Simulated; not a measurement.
A periodic model of liquid or glassy (it is in mid-quench) Al24O36: The frame is taken from the quench, at a set temperature of 2175 K (mean kinetic temperature of the ramp that ends there 2401 K), run with the CHGNet potential and a short-range wall. O atoms were pushed apart under 1.9 Å during the dynamics, to hinder bonds among them. The volume is set by the preparation, not predicted. It is a model cell: composition and starting density were chosen by hand, and all elements were melted together. The stretch lasted under a few ps.

```
Al2O3
1.0
    8.44529     0.00000     0.00000
    0.00000     8.44529     0.00000
    0.00000     0.00000     8.44529
Al O
24 36
Cartesian
  0.77283   0.29053   0.15104
  5.65126   1.24984   5.38306
  4.54073   5.21770   7.02810
  3.32106   3.39905   5.20415
  8.07950   2.27493   3.91919
  2.14261   0.50577   5.81402
  4.16893   7.70060   0.63267
  6.37344   4.22474   4.91601
  0.87298   4.72995   5.41680
  7.51134   5.83857   7.80972
  6.30101   5.95639   2.64100
  2.07602   5.85058   8.32692
  8.31873   3.55019   1.44033
  5.45679   3.03754   2.57011
  7.84786   7.52470   5.05951
  2.43675   1.98673   2.88458
  2.97604   6.88274   4.60629
  1.13195   6.69572   2.52223
  6.73613   0.44682   2.14255
  3.30845   4.59019   2.01858
  6.67452   0.01020   7.49099
  3.59540   1.84264   8.42002
  0.29429   2.41908   6.64749
  6.46971   2.85747   7.98672
  4.83719   4.81071   2.47210
  6.46252   4.56379   6.88038
  7.71459   0.61903   0.53565
  0.40836   1.16231   5.10097
  4.80039   0.50023   7.93101
  4.33157   3.53357   7.80104
  3.75627   5.95206   0.18490
  1.91977   4.40323   1.00232
  0.64128   2.20312   2.57625
  3.87189   2.60281   2.31045
  7.70386   5.37936   1.35864
  6.48303   1.44230   3.77646
  7.11168   3.52974   2.88180
  1.88882   3.46262   6.20343
  8.10586   3.50065   5.21929
  6.00177   6.72365   7.52369
  2.55799   3.66807   3.77344
  7.04156   1.82124   6.69267
  5.25129   3.07994   4.26146
  5.57737   7.65373   2.05029
  8.15126   3.11866   8.28150
  0.02125   7.72412   6.91498
  6.38093   5.91567   4.42479
  3.99664   5.05249   5.38203
  0.96901   6.22483   4.45275
  1.89238   1.34096   7.44871
  6.12109   7.96353   5.43977
  3.74442   1.63193   5.77553
  3.05351   7.46601   6.12868
  2.96566   0.57941   1.08642
  2.35268   0.31251   3.78145
  1.21127   7.16901   0.93285
  6.01669   2.00330   1.08430
  8.17294   7.71302   3.07303
  0.84575   5.65290   6.83692
  2.77210   6.28723   2.67974
```

Level of theory: PBE, scalar-relativistic without spin-orbit coupling (plane waves to 420 eV, PAW). Sampling: one k-point at (1/4, 1/4, 1/4); Fermi-Dirac width 0.1 eV; no spin polarisation.

What static pressure (without the ions' kinetic part) does the frame have on this sampling and cutoff?

5.10 GPa

What forces act on the atoms?


```
atom     Fx     Fy     Fz
----  -----  -----  -----
Al1    6.40  -2.45  -1.78
Al2   -2.37  -0.26  -1.57
Al3    2.81   0.50   1.88
Al4    2.86  -1.91   1.98
Al5   -1.03  -1.20   0.46
Al6    1.33   2.02  -1.92
Al7    1.40   0.98   1.40
Al8    0.03   1.86   0.80
Al9    2.73   0.12  -0.85
Al10   0.85  -0.24  -0.29
Al11  -0.47   0.41  -0.64
Al12  -4.27  -0.81  -0.61
Al13   1.64   1.81   3.43
Al14   1.47  -0.33  -1.33
Al15   0.00   0.32  -1.78
Al16  -1.60  -3.09   1.62
Al17  -0.52  -1.98  -4.88
Al18  -2.39   1.13   3.58
Al19   1.87   1.13   0.69
Al20  -3.21  -0.32   1.97
Al21  -1.28  -1.19  -1.20
Al22   1.05   0.30  -1.39
Al23   3.25  -0.02  -0.81
Al24  -3.86   1.23   0.46
O25    6.03   1.41  -0.57
O26   -0.43  -1.94  -0.25
O27   -4.00  -1.05   1.23
O28    1.00  -0.54   2.10
O29    1.38   0.00  -0.40
O30    0.70  -1.83   0.69
O31    0.77   1.42  -1.36
O32   -2.07  -0.44  -0.69
O33    2.11   0.32  -3.49
O34   -1.29  -0.49  -4.47
O35   -0.75   0.39  -1.50
O36    1.89  -3.43  -2.61
O37    2.45   2.04  -0.47
O38   -1.73   0.06   0.61
O39   -1.75   1.35  -0.45
O40    0.38   0.47   2.36
O41   -3.40   0.57  -2.76
O42   -3.71  -2.05  -0.64
O43   -2.21   1.36   6.42
O44   -1.60  -2.46  -1.24
O45    1.74   0.47  -1.35
O46   -2.24   1.84   0.50
O47    2.23  -1.13  -1.02
O48   -0.55   1.72   0.98
O49    0.29  -0.19  -0.13
O50   -2.89  -0.55   1.11
O51    0.91   3.08   1.54
O52    1.31   0.51  -1.03
O53   -0.77   0.48   2.59
O54   -1.03  -0.09   0.42
O55    1.19  -0.67   1.51
O56    0.44  -0.13  -4.83
O57   -0.40   2.12   1.12
O58   -2.34   0.61  -0.14
O59   -0.59  -0.74   5.16
O60    2.24  -0.47   1.87
```
(forces in eV/Å)
